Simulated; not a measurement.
```
CELL_PARAMETERS angstrom
      6.18590     0.00000    -0.05105
      0.00002     4.37424     0.00171
     -0.73681     0.73967    26.91604
ATOMIC_POSITIONS crystal
  C  0.89215 0.56768 0.08564
  C  0.22114 0.23046 0.08593
  C  0.55481 0.89577 0.08698
  C  0.97615 0.24144 0.08550
  C  0.30918 0.90415 0.08679
  C  0.64633 0.57669 0.08681
  C  0.21718 0.74151 0.04072
  C  0.54305 0.39212 0.04613
  C  0.87345 0.05683 0.04343
  C  0.31625 0.43210 0.04743
  C  0.64363 0.09102 0.04663
  C  0.97201 0.75295 0.04089
  C  0.57315 0.88654 0.18104
  C  0.90676 0.55346 0.18062
  C  0.23978 0.21971 0.18081
  C  0.65706 0.55382 0.18103
  C  0.99001 0.22044 0.18058
  C  0.32326 0.88682 0.18089
  C  0.89865 0.06073 0.13355
  C  0.23228 0.72855 0.13386
  C  0.56660 0.39468 0.13429
  C  0.98286 0.72818 0.13351
  C  0.31684 0.39619 0.13424
  C  0.64961 0.06200 0.13431
  C  0.25454 0.20396 0.27475
  C  0.58792 0.87069 0.27478
  C  0.92126 0.53736 0.27463
  C  0.33791 0.87068 0.27477
  C  0.67129 0.53742 0.27478
  C  0.00460 0.20407 0.27462
  C  0.58069 0.37873 0.22791
  C  0.91390 0.04530 0.22765
  C  0.24725 0.71214 0.22781
  C  0.66403 0.04552 0.22789
  C  0.99732 0.71206 0.22767
  C  0.33072 0.37894 0.22784
  C  0.93582 0.52121 0.36846
  C  0.26908 0.18770 0.36870
  C  0.60242 0.85461 0.36859
  C  0.01917 0.18799 0.36847
  C  0.35250 0.85448 0.36869
  C  0.68586 0.52140 0.36858
  C  0.26187 0.69594 0.32171
  C  0.59517 0.36258 0.32170
  C  0.92851 0.02927 0.32156
  C  0.34522 0.36265 0.32173
  C  0.67852 0.02931 0.32167
  C  0.01188 0.69599 0.32157
  C  0.61660 0.83877 0.46251
  C  0.95078 0.50496 0.46211
  C  0.28305 0.17075 0.46283
  C  0.70102 0.50652 0.46214
  C  0.03378 0.17226 0.46208
  C  0.36726 0.83825 0.46283
  C  0.94282 0.01291 0.41533
  C  0.27653 0.67968 0.41574
  C  0.60952 0.34603 0.41558
  C  0.02672 0.68017 0.41535
  C  0.35981 0.34666 0.41579
  C  0.69297 0.01317 0.41549
  C  0.28600 0.13580 0.55304
  C  0.63049 0.82003 0.55565
  C  0.95465 0.47204 0.55042
  C  0.38575 0.83203 0.55525
  C  0.72738 0.51273 0.54897
  C  0.05481 0.17082 0.54994
  C  0.62035 0.32439 0.51042
  C  0.95378 0.99000 0.50940
  C  0.29140 0.66116 0.51073
  C  0.70821 0.99832 0.50953
  C  0.04515 0.67055 0.50962
  C  0.37547 0.33492 0.51087
  Ba 0.14526 0.48202 0.64226
  Hf 0.61179 0.96458 0.63790
  O  0.60545 0.42256 0.64655
  Ba 0.63911 0.44361 0.74445
  Hf 0.12710 0.94470 0.74466
  O  0.87421 0.92589 0.68704
  O  0.35887 0.93248 0.68890
  O  0.12198 0.42173 0.74622
  Ba 0.15642 0.42547 0.85184
  Hf 0.64410 0.92693 0.85162
  O  0.37758 0.91618 0.79937
  O  0.87718 0.91630 0.79678
  O  0.63850 0.40390 0.84989
  Ba 0.69633 0.42948 0.95376
  Hf 0.16342 0.91041 0.95856
  O  0.89380 0.89598 0.90728
  O  0.41004 0.88756 0.90911
  O  0.15540 0.37086 0.94969
```

The first 72 atoms are the substrate (C-dia), the rest the film (BaHfO3-c).

The numbers are results of PBE (plane waves to 420 eV, PAW), not measurements. Spin–orbit coupling is left out; PBE gaps are too small against experiment. Its k-point mesh 4×5×1, Fermi–Dirac width 0.05 eV.

### Question
Describe the contacts at the interfaces and say whether a spin-polarised run keeps a moment.

### Answer
A periodic stack without vacuum, cubic BaHfO3 (1 1 0) on diamond (1 1 0) (film strained to the substrate, faces as cut): substrate slab C72, film Ba4Hf4O10, surface cells [[-1, 2], [-1, -1]] and [[0, 1], [-1, 0]], film strained by +4.0 and +4.0 %, faces C/C and BaHfO/BaHfO as cut (like faces can put a slab off its formula).
The interface area is 27.1 Å². The period comes out as 26.91 Å, the gaps between the outermost planes at the two interfaces comes out as 2.21 and 2.21 Å and the Ba–C contacts across the interfaces within 1.22 times the sum of covalent radii is 10, mean 3.07 Å. The C–Hf contacts across the interfaces within 1.22 times the sum of covalent radii is 5, mean 2.60 Å. The spin-polarised check at this geometry is falls back to no moment.
